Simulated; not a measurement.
The complex Ru vacancy + In on the Ru site in hcp Ru (the Ru site; Ru 2.72 Å away) and its isolated parts, neutral cells.

All values below come from PBE, PAW (plane waves to 420 eV). Details: 48-site cell; 4×4×4 shifted k-points; no spin–orbit coupling; finite-size errors of tenths of an eV; the relaxation kept the symmetry of the starting site; flagged in the runs: for some of the defects a host that isn't quite at rest in this cell.

```json
[
 {"defect": "Ru vacancy", "charge": "0", "E_f, elements as references (eV)": "2.78"},
 {"defect": "In on the Ru site", "charge": "0", "E_f, elements as references (eV)": "1.24"},
 {"defect": "Ru vacancy + In on the Ru site", "charge": "0", "E_f, elements as references (eV)": "3.36"}
]
```

Binding energy, the parts less the complex: 2.78 + 1.24 − (3.36) = 0.66 eV, bound.
